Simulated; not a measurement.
**BP: element substitutions**

Consider BP in the zinc blende structure (space group F-43m, No. 216; a = 4.520 Å).

Each row replaces one element on all its sites; cell and atoms are relaxed.

Levels (PAW, earlier PAW set): PBEsol (420 eV, spin-orbit coupling left out); r2SCAN (500 eV, no spin-orbit coupling); PBEsol+SOC (420 eV, with spin-orbit coupling).

Band gaps by level, all at the geometries relaxed with PBEsol:

```csv
case,PBEsol,r2SCAN,PBEsol+SOC
base,1.11 eV,1.39 eV,1.10 eV
P → Te,zero,zero,zero
P → W,zero,zero,zero
B → Be,zero,zero,zero
```

Single points use the geometry relaxed with PBEsol. Differences between runs with and without spin-orbit coupling are approximate. No phonon test of stability was made. As relaxed here, BTe, WB and BeP are hypothetical phases, not in the database extracts checked. The runs without spin-orbit coupling are not spin-polarised. An odd electron count without spin: BTe, WB and BeP. WB has a high density of states at the Fermi level and may be magnetic at this level.
